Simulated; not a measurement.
**The (111) surface of rock-salt HfC in its 1x1 cell (cut with top plane C, bottom plane C), outermost plane spacing 1.34 Å in the ideal cut (one of several cuts of this face), with 1 C a cell over the bulk's ratio**

Level of theory: PBE (plane waves to 420 eV, PAW).

Set-up: 9 atoms, C5Hf4, 10.7 Å thick at the start; mesh 13x13x1; 0.1 eV smearing; dipole correction on; all atoms relaxed; symmetry of the start imposed; no spin, no spin-orbit, no U.

```json
{
 "work_function_of_the_top_face": "6.84 eV",
 "energy_released_by_relaxation": "0.31 eV",
 "cost": "around 2.3 core-minutes (rough)"
}
```
